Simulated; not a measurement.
Starting geometry of a relaxation of a model of amorphous Si24O51Sc2, as a machine-learned potential (CHGNet) left it. It is a model cell: composition and starting density were chosen by hand, and all elements were melted together.

```
Sc2O51Si24
1.0
   10.48348     0.00000     0.00000
    0.00000    10.48348     0.00000
    0.00000     0.00000    10.48348
Si O Sc
24 51 2
Direct
  0.99071   0.47727   0.29960
  0.43288   0.42915   0.39749
  0.77013   0.93556   0.21234
  0.45619   0.81437   0.65749
  0.29146   0.98249   0.77312
  0.03534   0.06343   0.84436
  0.15939   0.06960   0.50791
  0.44306   0.40412   0.09485
  0.77849   0.47826   0.70322
  0.64424   0.85540   0.97286
  0.66920   0.54976   0.96102
  0.97891   0.77449   0.35661
  0.96006   0.12269   0.11573
  0.16725   0.40198   0.05853
  0.49546   0.72098   0.40878
  0.16638   0.36771   0.50791
  0.94366   0.92118   0.59706
  0.17356   0.95318   0.24447
  0.81043   0.36684   0.12927
  0.46106   0.92871   0.19050
  0.55457   0.04841   0.75423
  0.62818   0.26588   0.56095
  0.70866   0.74368   0.59915
  0.05334   0.36707   0.78252
  0.79395   0.61806   0.63194
  0.79381   0.87628   0.61029
  0.19200   0.24935   0.06762
  0.58532   0.73819   0.69813
  0.08052   0.46595   0.17276
  0.14556   0.39836   0.65953
  0.39772   0.75300   0.52853
  0.18574   0.01996   0.88307
  0.29158   0.92879   0.14558
  0.84573   0.84126   0.30878
  0.22044   0.99253   0.38830
  0.98582   0.95287   0.74584
  0.23264   0.02042   0.63676
  0.00695   0.80658   0.50885
  0.79503   0.49184   0.03499
  0.91612   0.43359   0.75811
  0.60362   0.18265   0.69546
  0.50971   0.87880   0.04841
  0.19572   0.21699   0.49232
  0.00296   0.04875   0.52260
  0.41162   0.07258   0.82716
  0.97247   0.62341   0.34306
  0.11162   0.42803   0.91305
  0.48823   0.57109   0.37452
  0.66497   0.70473   0.94070
  0.44854   0.27369   0.01387
  0.51023   0.96051   0.63190
  0.45729   0.36104   0.25416
  0.43902   0.08809   0.19906
  0.93219   0.27310   0.08810
  0.62488   0.97204   0.25524
  0.03730   0.20895   0.78937
  0.66859   0.17910   0.44215
  0.54573   0.51022   0.04664
  0.76552   0.88357   0.06612
  0.09072   0.82343   0.26045
  0.28515   0.44414   0.44286
  0.64242   0.96301   0.85407
  0.64229   0.74510   0.45746
  0.08560   0.07133   0.19284
  0.30466   0.47522   0.07876
  0.95715   0.05218   0.97613
  0.67299   0.48755   0.81781
  0.44987   0.80885   0.29139
  0.34305   0.83436   0.76597
  0.50053   0.34591   0.51013
  0.84902   0.42170   0.26999
  0.68503   0.28117   0.13941
  0.73266   0.37353   0.59971
  0.04135   0.39991   0.42407
  0.84260   0.07371   0.20736
  0.33124   0.13088   0.03594
  0.59925   0.17851   0.26711
```

Computed with PBE, scalar-relativistic without spin-orbit coupling (plane waves to 420 eV, PAW). Sampling: the zone centre alone; Fermi-Dirac width 0.02 eV; no spin polarisation. The cell is held.

Cut-offs for bonds: Si-Si 2.60 Å, Si-O 2.02 Å, Si-Sc 2.93 Å, O-O 1.58 Å, O-Sc 2.60 Å, Sc-Sc 3.41 Å. Two cations that share two anions don't count as bonded, nor two that share one unless they lie closer than Si-Si 2.38 Å, Si-Sc 2.85 Å, Sc-Sc 3.32 Å.

### Question
What does the relaxation do?

### Answer
The energy falls by 2 meV/atom in 13 steps, and the largest force component goes from 0.33 to 0.020 eV/Å. Self-consistency was reached. Stress components of up to 1.8 GPa stay. Mean coordination at one set of cut-offs (metal atoms count anions alone where O, N, F or Cl are present): Si 4.04 to 4.04, O 2.12 to 2.10, Sc 5.50 to 5.00.

### Question
How do the atoms move (Å, apart from the cell's own change and a common shift)?

### Answer

```json
[
 {"atom": "Sc77", "dx": "0.37", "dy": "-0.25", "dz": "0.00"},
 {"atom": "O46", "dx": "0.29", "dy": "-0.02", "dz": "0.09"},
 {"atom": "O55", "dx": "0.08", "dy": "-0.28", "dz": "0.04"},
 {"atom": "O53", "dx": "0.28", "dy": "0.00", "dz": "-0.02"},
 {"atom": "O72", "dx": "-0.04", "dy": "0.14", "dz": "0.17"},
 {"atom": "O34", "dx": "0.18", "dy": "-0.10", "dz": "-0.08"},
 {"atom": "O52", "dx": "-0.19", "dy": "0.10", "dz": "-0.03"},
 {"atom": "O33", "dx": "0.07", "dy": "0.20", "dz": "0.03"},
 {"atom": "O60", "dx": "0.20", "dy": "0.00", "dz": "0.05"},
 {"atom": "O71", "dx": "0.05", "dy": "0.19", "dz": "-0.03"},
 {"atom": "Si3", "dx": "0.06", "dy": "-0.18", "dz": "-0.04"},
 {"atom": "O43", "dx": "0.04", "dy": "0.04", "dz": "0.18"},
 {"atom": "Si12", "dx": "0.18", "dy": "-0.02", "dz": "0.02"},
 {"atom": "O65", "dx": "-0.01", "dy": "0.02", "dz": "-0.18"},
 {"atom": "O75", "dx": "-0.15", "dy": "-0.06", "dz": "-0.06"},
 {"atom": "O35", "dx": "0.02", "dy": "0.17", "dz": "-0.02"},
 {"atom": "Sc76", "dx": "0.14", "dy": "0.04", "dz": "0.01"},
 {"atom": "O64", "dx": "-0.13", "dy": "-0.06", "dz": "0.01"},
 {"atom": "O29", "dx": "0.09", "dy": "-0.09", "dz": "0.05"},
 {"atom": "O47", "dx": "-0.12", "dy": "-0.04", "dz": "0.04"},
 {"atom": "O30", "dx": "-0.07", "dy": "0.09", "dz": "0.04"},
 {"atom": "O59", "dx": "0.04", "dy": "-0.10", "dz": "-0.06"},
 {"atom": "O74", "dx": "-0.03", "dy": "-0.11", "dz": "0.01"},
 {"atom": "O73", "dx": "-0.10", "dy": "0.04", "dz": "-0.05"},
 {"atom": "O70", "dx": "-0.08", "dy": "-0.05", "dz": "-0.06"},
 {"atom": "O54", "dx": "-0.08", "dy": "-0.01", "dz": "0.07"},
 {"atom": "O40", "dx": "-0.10", "dy": "-0.04", "dz": "-0.01"},
 {"atom": "O61", "dx": "-0.06", "dy": "0.06", "dz": "0.06"},
 {"atom": "Si1", "dx": "0.09", "dy": "-0.02", "dz": "0.02"},
 {"atom": "Si19", "dx": "-0.02", "dy": "0.09", "dz": "0.04"},
 {"atom": "O68", "dx": "-0.09", "dy": "-0.03", "dz": "-0.02"},
 {"atom": "Si18", "dx": "0.04", "dy": "0.08", "dz": "0.01"},
 {"atom": "Si13", "dx": "-0.09", "dy": "-0.02", "dz": "-0.01"},
 {"atom": "O50", "dx": "0.07", "dy": "0.05", "dz": "-0.01"},
 {"atom": "Si2", "dx": "-0.08", "dy": "0.01", "dz": "-0.02"},
 {"atom": "O57", "dx": "0.00", "dy": "-0.06", "dz": "0.06"},
 {"atom": "O37", "dx": "-0.03", "dy": "-0.08", "dz": "0.01"},
 {"atom": "O49", "dx": "-0.03", "dy": "0.00", "dz": "-0.08"},
 {"atom": "O26", "dx": "0.01", "dy": "0.00", "dz": "-0.08"},
 {"atom": "O66", "dx": "-0.07", "dy": "0.04", "dz": "-0.02"},
 {"atom": "O27", "dx": "0.07", "dy": "-0.04", "dz": "-0.02"},
 {"atom": "Si24", "dx": "-0.08", "dy": "-0.01", "dz": "0.01"},
 {"atom": "Si16", "dx": "-0.03", "dy": "0.03", "dz": "0.07"},
 {"atom": "O67", "dx": "-0.07", "dy": "0.01", "dz": "-0.03"},
 {"atom": "Si22", "dx": "-0.08", "dy": "0.00", "dz": "-0.01"},
 {"atom": "O51", "dx": "-0.06", "dy": "0.05", "dz": "0.01"},
 {"atom": "O38", "dx": "0.07", "dy": "0.03", "dz": "0.02"},
 {"atom": "Si9", "dx": "-0.07", "dy": "0.00", "dz": "-0.03"},
 {"atom": "O32", "dx": "-0.05", "dy": "-0.06", "dz": "0.00"},
 {"atom": "O58", "dx": "-0.01", "dy": "0.07", "dz": "0.03"},
 {"atom": "Si20", "dx": "0.07", "dy": "-0.01", "dz": "0.02"},
 {"atom": "O39", "dx": "-0.02", "dy": "0.00", "dz": "-0.06"},
 {"atom": "O48", "dx": "-0.02", "dy": "0.00", "dz": "0.06"},
 {"atom": "O28", "dx": "-0.01", "dy": "0.04", "dz": "-0.04"},
 {"atom": "O41", "dx": "-0.05", "dy": "0.03", "dz": "0.02"},
 {"atom": "O45", "dx": "-0.04", "dy": "-0.01", "dz": "0.04"},
 {"atom": "Si7", "dx": "0.00", "dy": "0.04", "dz": "0.04"},
 {"atom": "Si14", "dx": "0.02", "dy": "-0.04", "dz": "-0.03"},
 {"atom": "O63", "dx": "-0.02", "dy": "0.02", "dz": "-0.05"},
 {"atom": "Si21", "dx": "-0.05", "dy": "0.03", "dz": "0.01"},
 {"atom": "O36", "dx": "-0.06", "dy": "0.00", "dz": "0.00"},
 {"atom": "Si23", "dx": "-0.02", "dy": "0.01", "dz": "-0.05"},
 {"atom": "Si11", "dx": "-0.04", "dy": "0.00", "dz": "-0.03"},
 {"atom": "Si8", "dx": "-0.01", "dy": "0.05", "dz": "-0.01"},
 {"atom": "O31", "dx": "-0.03", "dy": "0.04", "dz": "-0.01"},
 {"atom": "Si5", "dx": "-0.03", "dy": "-0.03", "dz": "0.02"},
 {"atom": "Si4", "dx": "-0.02", "dy": "0.04", "dz": "-0.01"},
 {"atom": "Si15", "dx": "-0.04", "dy": "0.00", "dz": "-0.01"},
 {"atom": "Si10", "dx": "-0.01", "dy": "-0.01", "dz": "-0.04"},
 {"atom": "O25", "dx": "-0.03", "dy": "0.01", "dz": "-0.02"},
 {"atom": "O62", "dx": "-0.03", "dy": "0.02", "dz": "-0.01"},
 {"atom": "O69", "dx": "0.02", "dy": "-0.01", "dz": "0.03"},
 {"atom": "O56", "dx": "-0.01", "dy": "-0.01", "dz": "-0.03"},
 {"atom": "Si6", "dx": "-0.02", "dy": "-0.01", "dz": "0.00"},
 {"atom": "O44", "dx": "0.00", "dy": "0.02", "dz": "0.00"},
 {"atom": "Si17", "dx": "0.01", "dy": "0.01", "dz": "-0.01"},
 {"atom": "O42", "dx": "0.01", "dy": "0.00", "dz": "-0.01"}
]
```
